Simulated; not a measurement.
**A constructed model of the (111)A surface of zinc-blende AlP, Al-terminated, 2x2 Mg adatom at H3 (bottom of the slab: 3 H on 4 bottom sites)**

These are PBE (plane waves to 420 eV, PAW) values and carry that method's errors.

Slab: 44 atoms, 16.5 Å thick at the start with caps and adatoms; k 3x3x1, smearing 0.025 eV, dipole-corrected; 8 atoms held, the rest relaxed; symmetry of the start imposed; spin-polarised; one set of starting moments, so a lower-spin or antiparallel state of this cell isn't ruled out, nor are orders that need a larger cell; no spin-orbit, no U. In PBE it lies 0.11 eV a 1x1 cell over the lowest computed structure of the same composition (2x2 Mg adatom at T4).

* **gap of the slab on its k-mesh**: 0.24 eV
* **highest filled level below the top vacuum level**: 3.60 eV
* **energy released by relaxation**: 0.71 eV
* **magnetic moment of the cell**: 3.00 μB
* **cost**: roughly 16 core-minutes
